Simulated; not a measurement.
An input (DFT with LDA, PAW potentials and a 420 eV plane-wave cutoff, without spin-orbit coupling):

Input:
```yaml
crystal:
  lattice:
    - [0, 2.6956496778, 2.6821714294]
    - [2.6956496778, 0, 2.6821714294]
    - [2.6956496778, 2.6956496778, 0]
  atoms:
    - { symbol: Mg, position: [0, 0, 0] }
    - { symbol: Se, position: [0.5, 0.5, 0.5] }
basis: { ecutwfc: 420, ecutrho_ratio: 4, xc_grid: 2, fft_grid_basis: typed }
kpoints: { mp_grid: { grid: [11, 11, 11] } }
hamiltonian:
  xc: lda
  dispersion: none
  pseudopotentials: { kind: paw }
scf: { occupations: { method: fermi_dirac, width: 0.05 }, convergence: { dr2_threshold: 0.0000000002 } }
relax: { f_tol: 0.005, max_steps: 50 }
output: { forces: true, stress: true }
checkpoint: { write: state.ck, write_every: 1000 }
```

Q: Which symmetry and how many k-points will the program report, and about how many plane waves at Γ?

A: Space group I4/mmm (ITA 139) with 16 operations, k-points 126 of 1331, and 749 plane waves at Γ.

Q: And the final pressure?

A: 0.36 GPa (compression positive).

The cells carry an imposed strain or load. Whether these cells are dynamically stable was not tested. The cell was made from MgSe in the rock salt structure (space group Fm-3m, No. 225) by this change: uniaxial strain ε_zz = −0.50 %.
